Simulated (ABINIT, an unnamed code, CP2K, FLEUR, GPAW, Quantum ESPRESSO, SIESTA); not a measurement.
# One structure in several programs: WBr6 (R-3, 7 atoms in the cell)

Self-consistent single point.

```yaml
crystal:
  lattice:
    - [3.28023, 1.89385, 5.96551]
    - [-3.28023, 1.89385, 5.96551]
    - [0.00000, -3.78769, 5.96551]
  atoms:
    - { symbol: W, position: [0.00000, 0.00000, 0.00000] }
    - { symbol: Br, position: [0.22963, 0.61674, 0.91560] }
    - { symbol: Br, position: [0.77037, 0.38326, 0.08440] }
    - { symbol: Br, position: [0.91560, 0.22963, 0.61674] }
    - { symbol: Br, position: [0.08440, 0.77037, 0.38326] }
    - { symbol: Br, position: [0.61674, 0.91560, 0.22963] }
    - { symbol: Br, position: [0.38326, 0.08440, 0.77037] }
```

Shared settings, as the unnamed code writes them: kpoints.mp_grid.grid = 3 3 3; scf.occupations.method = fermi_dirac; scf.occupations.width = 0.01 eV. Potentials and cutoffs stand in the table.

```json
[
 {"code": "GPAW", "model": "PBEsol, GPAW PAW datasets PBEsol (made by gpaw-setup)", "pressure (GPa)": "-0.72", "largest force (eV/Å)": "0.089", "gap on the mesh (eV)": "0.908", "cutoff": "550 eV"},
 {"code": "FLEUR", "model": "PBEsol, all-electron FLAPW (FLEUR), scalar-relativistic valence", "pressure (GPa)": "–", "largest force (eV/Å)": "0.073", "gap on the mesh (eV)": "0.924", "cutoff": "Kmax 3.6 1/bohr"},
 {"code": "CP2K", "model": "PBEsol, GPW, DZVP-MOLOPT-SR-GTH basis, GTH-PBE potentials (GTH_POTENTIALS)", "pressure (GPa)": "-0.24", "largest force (eV/Å)": "0.057", "gap on the mesh (eV)": "0.920", "cutoff": "grid 500 Ry"},
 {"code": "Quantum ESPRESSO", "model": "PBEsol, PseudoDojo standard norm-conserving (PBESOL) pseudopotentials", "pressure (GPa)": "-0.87", "largest force (eV/Å)": "0.133", "gap on the mesh (eV)": "0.919", "cutoff": "75 Ry"},
 {"code": "SIESTA", "model": "GGA PBEsol, numerical atomic orbitals DZP, PseudoDojo PBEsol standard norm-conserving potentials (rewritten from UPF to PSML)", "pressure (GPa)": "-2.91", "largest force (eV/Å)": "0.092", "gap on the mesh (eV)": "0.787", "cutoff": "grid 350 Ry"},
 {"code": "unnamed code", "model": "PBEsol, PAW files made with PBE", "pressure (GPa)": "-0.85", "largest force (eV/Å)": "0.127", "gap on the mesh (eV)": "0.914", "cutoff": "420 eV"},
 {"code": "ABINIT", "model": "PBEsol, norm-conserving pseudopotentials (PseudoDojo nc-sr-04 PBEsol standard)", "pressure (GPa)": "-0.87", "largest force (eV/Å)": "0.133", "gap on the mesh (eV)": "0.919", "cutoff": "37 Ha"}
]
```

A dash marks a value that a program does not give, or that is left out as unsure.

Gaps are read on the mesh.

On the unnamed code's run: spin-orbit coupling is off.

The spread over the programs that give each value: pressure within 2.67 GPa; largest force within 0.076 eV/Å; gap on the mesh within 0.137 eV.

CP2K and SIESTA use small atom-centred bases, whose incompleteness enters pressures, forces and empty levels differently from a plane-wave cutoff. FLEUR treats all electrons, but the usual bases taken here (sphere radii, linearisation, local orbitals, empty states) were not tested for convergence, so the values are no reference for the others. The unnamed code's pressure is given at a fixed set of plane waves, as the other plane-wave codes print theirs. In the pressure, SIESTA (by 2.05) lies more than 1 GPa from the median of the plane-wave programs. In the gap, SIESTA (by 0.129) lies more than 0.12 eV from the median of the plane-wave programs. In the force vectors, CP2K (by 0.184) and SIESTA (by 0.215) lie more than 0.08 eV/Å from the median of the plane-wave programs.

The starting cell comes from a database of computed structures (which also holds hypothetical and non-ambient phases and stackings), without a prior relaxation at this level.

Left out of this page: Elk (unsound by tests on forces, stress, charge or solver warnings).

Keys are those of the unnamed code.
